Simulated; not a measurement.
A periodic model of partly ordered Ti21O40 on rock-salt TiN (001): Atoms 1 to 64 are the crystal's; the lateral cell is the crystal's, and c was relaxed. No test for moments was run.

```
CELL_PARAMETERS angstrom
      8.49380     0.00000     0.00000
      0.00000     8.49380     0.00000
      0.00000     0.00000    19.48602
ATOMIC_POSITIONS crystal
  N  0.25525 0.00859 0.01532
  N  0.00541 0.26010 0.01748
  N  0.25479 0.50804 0.01594
  N  0.00195 0.76010 0.02079
  N  0.75393 0.01036 0.01838
  N  0.50648 0.25766 0.01371
  N  0.75334 0.51418 0.01540
  N  0.50277 0.75822 0.02195
  N  0.25514 0.25680 0.12489
  N  0.00455 0.00723 0.12659
  N  0.25447 0.75683 0.12776
  N  0.00435 0.50793 0.12525
  N  0.75490 0.25756 0.12558
  N  0.50481 0.00637 0.12576
  N  0.75404 0.75790 0.12683
  N  0.50470 0.50701 0.12638
  N  0.25542 0.00493 0.23556
  N  0.00560 0.25528 0.23509
  N  0.25481 0.50433 0.23526
  N  0.00554 0.75494 0.23566
  N  0.75516 0.00519 0.23760
  N  0.50515 0.25473 0.23497
  N  0.75512 0.50466 0.23578
  N  0.50517 0.75520 0.23732
  N  0.25624 0.25286 0.34020
  N  0.00707 0.00472 0.34603
  N  0.25609 0.75178 0.34619
  N  0.00527 0.50197 0.34278
  N  0.75608 0.25251 0.34214
  N  0.50603 0.00365 0.34395
  N  0.75561 0.75205 0.34535
  N  0.50343 0.50020 0.34666
  Ti 0.99931 0.99915 0.01942
  Ti 0.25309 0.25794 0.01812
  Ti 0.00131 0.52184 0.01948
  Ti 0.25330 0.75876 0.01876
  Ti 0.50879 0.99718 0.02114
  Ti 0.75769 0.25204 0.02046
  Ti 0.50698 0.51955 0.01878
  Ti 0.75301 0.76719 0.01818
  Ti 0.00606 0.25714 0.12636
  Ti 0.25395 0.00646 0.12584
  Ti 0.00449 0.75758 0.12995
  Ti 0.25515 0.50748 0.12476
  Ti 0.50439 0.25780 0.12453
  Ti 0.75550 0.00681 0.12896
  Ti 0.50375 0.75524 0.13000
  Ti 0.75395 0.50969 0.12671
  Ti 0.00587 0.00604 0.23567
  Ti 0.25638 0.25489 0.23231
  Ti 0.00444 0.50447 0.23322
  Ti 0.25566 0.75427 0.23809
  Ti 0.50495 0.00580 0.23309
  Ti 0.75473 0.25543 0.23233
  Ti 0.50520 0.50377 0.23654
  Ti 0.75472 0.75453 0.23659
  Ti 0.00576 0.25882 0.34147
  Ti 0.26108 0.01215 0.34324
  Ti 0.00418 0.74539 0.34029
  Ti 0.24839 0.49305 0.34225
  Ti 0.50602 0.24589 0.34445
  Ti 0.75084 0.01320 0.34423
  Ti 0.50731 0.76324 0.34357
  Ti 0.76030 0.49199 0.34289
  Ti 0.33770 0.90465 0.73204
  Ti 0.75173 0.53828 0.90084
  Ti 0.64355 0.92372 0.84826
  Ti 0.78702 0.74662 0.45442
  Ti 0.24296 0.97726 0.90747
  Ti 0.02840 0.82852 0.60642
  Ti 0.46511 0.12454 0.52671
  Ti 0.28877 0.47293 0.72765
  Ti 0.75834 0.72047 0.74300
  Ti 0.99559 0.25821 0.90522
  Ti 0.24770 0.52929 0.90916
  Ti 0.14331 0.35569 0.51112
  Ti 0.84768 0.21293 0.60232
  Ti 0.00504 0.01611 0.45313
  Ti 0.51321 0.49283 0.45086
  Ti 0.25322 0.75551 0.44967
  Ti 0.52580 0.25564 0.91005
  Ti 0.06253 0.13094 0.73727
  Ti 0.61327 0.21092 0.72386
  Ti 0.73674 0.57764 0.61018
  Ti 0.42300 0.72558 0.59866
  O  0.51999 0.81676 0.79172
  O  0.61804 0.15231 0.81495
  O  0.50689 0.48760 0.91049
  O  0.47850 0.37675 0.73155
  O  0.14096 0.94391 0.67910
  O  0.49905 0.26021 0.44859
  O  0.48883 0.73102 0.44684
  O  0.47590 0.05485 0.69743
  O  0.25483 0.26903 0.91175
  O  0.76046 0.28979 0.91524
  O  0.61444 0.71015 0.66398
  O  0.01277 0.76768 0.44535
  O  0.73493 0.52289 0.44665
  O  0.29478 0.24142 0.55548
  O  0.02710 0.02989 0.91758
  O  0.15920 0.30048 0.70199
  O  0.48215 0.01919 0.91407
  O  0.85748 0.12515 0.68987
  O  0.45742 0.91720 0.56207
  O  0.73774 0.38297 0.65397
  O  0.53551 0.55736 0.55679
  O  0.24120 0.51902 0.81158
  O  0.72387 0.76224 0.91356
  O  0.76370 0.56182 0.80582
  O  0.81863 0.89201 0.79101
  O  0.25026 0.75631 0.91155
  O  0.98770 0.22508 0.81384
  O  0.00462 0.49555 0.91406
  O  0.31702 0.68239 0.68740
  O  0.77686 0.97238 0.44713
  O  0.03073 0.23924 0.44789
  O  0.24125 0.98332 0.44991
  O  0.19974 0.73587 0.56113
  O  0.97710 0.38248 0.56868
  O  0.25694 0.50893 0.45655
  O  0.65384 0.17125 0.56653
  O  0.97609 0.02080 0.55987
  O  0.84209 0.72294 0.55087
  O  0.23221 0.00548 0.80199
  O  0.91469 0.69400 0.67514
```

Computed with PBE, scalar-relativistic without spin-orbit coupling (plane waves to 420 eV, PAW).

The film was packed at random, melted and quenched on the CHGNet potential while the crystal's atoms were held, annealed with the faces free, and all was then relaxed with DFT. O and N atoms were pushed apart under 1.9 Å during the dynamics, to hinder bonds among them. The hot cell started wider than the set density and was brought back towards it in steps. It is the lowest in DFT energy of 8 quenches. It is a model cell: composition and starting density were chosen by hand. No dispersion term was used.

Cut-offs for bonds: N-N 1.70 Å, N-Ti 2.42 Å, N-O 1.64 Å, Ti-Ti 3.12 Å, Ti-O 2.56 Å, O-O 1.58 Å. Two cations that share two anions don't count as bonded, nor two that share one unless they lie closer than Ti-Ti 3.04 Å.

Problem. Which bonds join crystal and film, and how many per nm² of interface (two interfaces a cell)?

Solution. Ti-O: 16 (11.1 per nm²), N-Ti: 9 (6.2 per nm²).

Problem. Give the coordination and bond lengths of the film's atoms.

Solution. 
```
Item                                                                         Value
---------------------------------  -----------------------------------------------
Mean coordination of Ti by anions              5.29 (3 with 4, 9 with 5, 9 with 6)
Mean coordination of O             2.95 (11 with 2, 21 with 3, 7 with 4, 1 with 5)
Mean Ti-O bond                                            1.995 Å (spread 0.154 Å)
Bond angle at Ti                                         mean 106.0°, spread 28.6°
Bond angle at O                                          mean 114.3°, spread 24.1°
```
